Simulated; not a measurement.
Antifluorite Li₂Te, treated with HSE06 (plane waves, PAW).

Settings: plane-wave cutoff 460 eV, 8×8×8 k mesh, Fermi–Dirac smearing 0.01 eV, scalar-relativistic PAW data made under PBE.

A third-order Birch–Murnaghan fit to the energies gives V0 = 22.679 Å³/atom, B0 = 27.3 GPa, B′ = 3.9.

```
V (Å³/atom)  P (GPa)
-----------  -------
21.542           [?]
22.108           [?]
22.414         0.327
22.675         0.003
23.242           [?]
23.809           [?]
```

Q: Estimate the withheld pressures from this fit; the answers are the runs' own values.

A: 
- 21.542, P (GPa): 1.553
- 22.108, P (GPa): 0.730
- 23.242, P (GPa): -0.641
- 23.809, P (GPa): -1.210

The formula P = (3/2) B0 (x^(7/3) − x^(5/3)) [1 + (3/4)(B′ − 4)(x^(2/3) − 1)] with x = V0/V meets the computed pressures within 0.01 GPa when these rounded values are put in.

Measured, for comparison: equilibrium volume per atom 23.06 Å³/atom (temperature not stated, no zero-point or thermal correction; as tabulated in Syrotyuk et al. (2015), arXiv:1510.06546). Computed (rounded) less measured: equilibrium volume per atom -1.6 %. A static lattice is as a rule a little smaller and stiffer than an uncorrected measurement, which can account for part of this.

Spin–orbit coupling is not included.
